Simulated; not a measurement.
The reference is AlN in the wurtzite structure (space group P6_3mc, No. 186; a = 3.130 Å, c = 5.018 Å). Axes: x lies along a and z along c of the hexagonal cell.

All numbers come from an electronic-structure code, PBE, PAW, cutoff 420 eV, spin-orbit coupling left out.

Now apply this change: uniaxial strain ε_xx = +1.80 %, all other strain components held at zero; the atoms relax in the strained cell.

Question: Predict the stress tensor and what it implies for the stiffness.

Answer: Stress of the strained cell less that of the base (GPa, compression positive):
```
  -6.43    0.00    0.00
   0.00   -2.21    0.00
   0.00    0.00   -1.67
```

Then −Δσ_ii/ε with ε = 0.0180 gives secant stiffness values (nonlinear terms included at this strain): C11 ≈ 357 GPa, C12 ≈ 123 GPa and C13 ≈ 93 GPa.

No phonon test of stability was made.
